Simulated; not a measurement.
# Effect of pressure 0.9 GPa on ZrSe2

Base system: ZrSe2 in the CdI2 type structure (space group P-3m1, No. 164; a = 3.735 Å, c = 6.032 Å; layered, stacked along the Cartesian z axis).

Now apply this change: cell and atoms relaxed at a pressure of 0.9 GPa.

Method: plane-wave PAW DFT at the PBE-D3(BJ) level (unnamed code 420 eV), without spin-orbit coupling. Γ-centred 14×14×8 mesh, Fermi–Dirac width 0.05 eV.

| quantity | base | changed | shift |
|---|---|---|---|
| volume per atom | 24.29 Å³ | 23.70 Å³ | -0.59 Å³ |
| density | 5.68 g/cm³ | 5.82 g/cm³ | +0.14 g/cm³ |
| lattice parameter a | 7.058 bohr | 7.020 bohr | -0.038 bohr |
| c/a ratio | 1.615 | 1.602 | -0.013 |
| shortest interatomic distance | 5.073 bohr | 5.060 bohr | -0.013 bohr |
| enthalpy H = E + PV relative to the base's energy | – | +0.13 eV/atom | – |
| band gap | zero | zero | – |

Final structure:

```yaml
crystal:
  lattice:
    - [3.71495, 0.00000, 0.00000]
    - [-1.85747, 3.21724, 0.00000]
    - [0.00000, 0.00000, 5.94968]
  atoms:
    - { symbol: Zr, position: [0.00000, 0.00000, 0.00000] }
    - { symbol: Se, position: [0.33333, 0.66667, 0.26941] }
    - { symbol: Se, position: [0.66667, 0.33333, 0.73059] }
```

Load acts through the strain it causes; cell and atoms are relaxed under it. Stability against distortions was not tested. The final runs are not spin-polarised. Gaps under 0.05 eV, about the width of the smearing, are given as zero. The zero or small gap of ZrSe2 can change with the level of theory.
